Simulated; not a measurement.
For tetragonal perovskite PbTiO3, PBEsol+SOC (plane waves, PAW) gives:

- lattice constant a: 3.849 Å
- c axis length: 4.326 Å
- band gap at the measured cell (atoms relaxed with PBEsol): 1.67 eV

What does PBE0 (plane waves, PAW) give for the same quantities?


- lattice constant a: 3.809 Å (decreases by 1.0 %)
- lattice parameter c: 4.665 Å (grows by 7.8 %)
- band gap at the measured cell (atoms relaxed with PBEsol): 3.63 eV (grows by 1.96 eV)

For comparison: lattice constant a 3.88 Å (measured, 0 K, extrapolated to 0 K; as tabulated in Zhang et al. (2017), arXiv:1702.04817); lattice parameter c 4.155 Å (measured, 0 K, extrapolated to 0 K; as tabulated in Zhang et al. (2017), arXiv:1702.04817).

Changes are worked out from the printed values.

Unless a cell is named, each level is at its own relaxed cell (PBEsol+SOC 12.82, PBE0 13.54 Å³/atom).

Levels without +SOC leave out spin–orbit coupling, which shifts energies and cells of such heavy elements.

Levels without +SOC have no spin–orbit coupling; where heavier elements are present it shifts gaps, mostly down, and can invert bands. Density-functional gaps are differences of (generalised) Kohn–Sham levels.

The program's density-functional and Hartree–Fock values are scalar-relativistic unless marked +SOC, with PAW data made under PBE.
